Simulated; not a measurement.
Consider Mg$_{2}$Sn (space group Fm-3m, No. 225; a = 6.8162 Å).

Calculations: PBE (PAW; 420 eV plane waves; without spin-orbit coupling).

For the base:

Lattice parameter a: 681.6 pm
Band gap: zero

Perturbation: cell and atoms relaxed at a pressure of 2.1 GPa.

Predict the new lattice parameter a.

The lattice parameter a shrinks by 10.5 pm to 671.1 pm.

Estimate the effect on the band gap.

The band gap is still zero.

Load acts through the strain it causes; cell and atoms are relaxed under it. Whether these cells are dynamically stable was not tested.
